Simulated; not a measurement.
Consider GaP in the zinc blende structure (space group F-43m, No. 216; a = 5.506 Å). Axes: x, y, z lie along the cube axes.

All numbers come from DFT with PBE, PAW potentials and a 420 eV plane-wave cutoff, scalar-relativistic without spin-orbit coupling.

Strains are applied to the cell and any free atomic positions relax.

One change was made to it. Results:

| quantity | base | after |
|---|---|---|
| valley order (the lowest conduction-band minima on the path, energy above the VBM, named in the base's zone) | Γ 1.58 eV; L along ⟨111⟩ 1.58 eV; a point along ⟨100⟩, about 1.0 Å⁻¹ from Γ 1.64 eV | Γ 1.38 eV; L along [111] 1.48 eV; a point along [010], about 1.0 Å⁻¹ from Γ 1.58 eV; a point along [001], about 1.0 Å⁻¹ from Γ 1.75 eV |
| electron mass | 0.10 mₑ (at Γ) | 0.092 mₑ (at Γ) |
| pressure (mean of the normal stresses, compression positive) | 0.01 GPa | -1.45 GPa |

**Question.** Which change produced these results?
A. uniaxial strain ε_zz = +2.50 %
B. uniaxial strain ε_zz = +2.00 %
C. uniaxial strain ε_zz = +3.00 %

**Answer.** B, uniaxial strain ε_zz = +2.00 %. For comparison, the valley order in the other runs: uniaxial strain ε_zz = +3.00 % gives Γ 1.28 eV; L along [111] 1.42 eV; a point along [010], about 1.0 Å⁻¹ from Γ 1.55 eV; a point along [001], about 1.0 Å⁻¹ from Γ 1.80 eV; uniaxial strain ε_zz = +2.50 % gives Γ 1.33 eV; L along [111] 1.45 eV; a point along [010], about 1.0 Å⁻¹ from Γ 1.57 eV; a point along [001], about 1.0 Å⁻¹ from Γ 1.77 eV.

Effective masses come from finite differences of ±0.01 Å⁻¹. Stability against distortions was not tested.
